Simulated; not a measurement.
Consider a (110) superlattice of 12 layers of GaSb and 2 of InAs (both in the zinc blende type), in-plane lattice that of GaSb; the cell holds Ga12Sb12In2As2; the substrate's cell, relaxed on its own mesh, departs from cubic by 0.3 %.

All values below come from PBE (plane waves to 420 eV, PAW). No spin–orbit coupling; with elements this heavy it can move edges by tenths of an eV. Its k-point mesh 7×5×1, Fermi–Dirac width 0.01 eV.

**Question.** Predict its period and gap.

**Answer.** 
| Quantity | Value |
|---|---|
| period | 30.75 Å |
| in-plane lattice vector | 4.400 Å |
| strain of bulk InAs held on this lattice, in plane and along the normal | +0.57 and +0.23 %, then -0.22 % |
| PBE gap of the superlattice over the mesh and listed points off it | under 0.05 eV |
